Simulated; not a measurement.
The reference is BaS in the rock salt structure (space group Fm-3m, No. 225).

```yaml
crystal:
  lattice:
    - [0.00000, 3.21440, 3.21440]
    - [3.21440, 0.00000, 3.21440]
    - [3.21440, 3.21440, 0.00000]
  atoms:
    - { symbol: Ba, position: [0.00000, 0.00000, 0.00000] }
    - { symbol: S, position: [0.50000, 0.50000, 0.50000] }
```

Cartesian axes are those of the cell as printed.

Computed with PBE/PAW, no spin-orbit coupling.

Base values:

```
Property                             Value
---------------------  -------------------
Valence-band top at Γ  0.00, 0.00, 0.00 eV
```

It is then changed as follows: the cell is compressed by 1.00 % along z with no lateral relaxation, atoms relaxed at fixed cell.

Problem. How does this affect the valence-band top at Γ?

Solution. The valence-band top at Γ (three highest levels, from the VBM) changes from 0.00, 0.00, 0.00 eV to 0.00, -0.03, -0.03 eV.

Problem. Estimate the effect on the stress.

Solution. The stress (xx, yy, zz, yz, xz, xy; compression positive) is (0.17, 0.17, 0.95, 0.00, 0.00, 0.00) GPa.

The levels and masses belong to the bands next to the band gap. The cells carry an imposed strain or load. Whether these cells are dynamically stable was not tested.
